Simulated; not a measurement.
rock salt CaSe, (001) cell, strained to PbSe (held in plane at the lattice of PbSe): strain +4.39 and +4.39 % in plane, -1.52 % along the normal after relaxing.

```yaml
crystal:
  lattice:
    - [4.39734, 0.00000, 0.00000]
    - [0.00000, 4.39734, 0.00000]
    - [0.00000, 0.00000, 5.86690]
  atoms:
    - { symbol: Ca, position: [0.00000, 0.00000, 0.00000] }
    - { symbol: Se, position: [0.50000, 0.50000, 0.00000] }
    - { symbol: Ca, position: [0.50000, 0.50000, 0.50000] }
    - { symbol: Se, position: [0.00000, 0.00000, 0.50000] }
```

Values marked by level come from PBE (plane waves to 420 eV, PAW); r2SCAN (plane waves to 500 eV, PAW); PBE with spin-orbit coupling (plane waves to 420 eV, PAW); HSE06 (plane waves to 420 eV, PAW); HSE06 with spin-orbit coupling (plane waves to 420 eV, PAW). Geometries and values that name no level are of the first. Values not marked SOC have no spin–orbit coupling; PBE gaps are too small against experiment. Its k-point mesh 7×7×6, Fermi–Dirac width 0.01 eV. HSE06 ran on meshes of its own (5×5×4, 4×4×3); its edges and gaps are taken over the mesh and over extra points off it, mostly where PBE has its edges.

All levels ran on one geometry.

```
level       mesh  gap (eV)  valence edge over the mean potential (eV)  conduction edge (eV)
---------  -----  --------  -----------------------------------------  --------------------
PBE        7×7×6      2.20                                       1.68                  3.88
r2SCAN     7×7×6      2.66                                       1.42                  4.08
HSE06      5×5×4       [?]                                        [?]                   [?]
PBE+SOC    7×7×6      2.07                                       1.81                  3.88
HSE06+SOC  4×4×3       [?]                                        [?]                   [?]
```

Q: Some entries are withheld; supply them.

A: 
- HSE06, gap (eV): 3.14
- HSE06, valence edge over the mean potential (eV): 1.13
- HSE06, conduction edge (eV): 4.27
- HSE06+SOC, gap (eV): 3.00
- HSE06+SOC, valence edge over the mean potential (eV): 1.27
- HSE06+SOC, conduction edge (eV): 4.27
